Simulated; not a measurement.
Input:

```xyz
5
Lattice="4.6727 0.0000 0.0000 0.0000 4.6727 0.0000 0.0000 0.0000 4.6727" Properties=species:S:1:pos:R:3 pbc="T T T"
Cs     0.0000     0.0000     0.0000
Sr     2.3364     2.3364     2.3364
F      0.0000     2.3364     2.3364
F      2.3364     0.0000     2.3364
F      2.3364     2.3364     0.0000
```

No spin polarisation.

Level of theory: r2SCAN, PAW, 500 eV (no spin-orbit coupling), earlier PAW set. k-mesh 7×7×7 (Γ-centred); smearing 0.05 eV (Fermi–Dirac).

**Question.** What is the computed gap character?

**Answer.** Direct at Γ.

**Question.** Estimate the electron mass.

**Answer.** 0.45 mₑ (at Γ).

Load acts through the strain it causes; cell and atoms are relaxed under it. Masses are band curvatures over ±0.01 Å⁻¹ around the edge. No phonon test of stability was made. The cell was made from CsSrF₃ in the cubic perovskite structure (space group Pm-3m, No. 221; a cell from a computed database, its experimental status unchecked) by this change: pressure 3 GPa. Many cubic perovskites are stable only at high temperature; tilts and polar distortions were not tested.
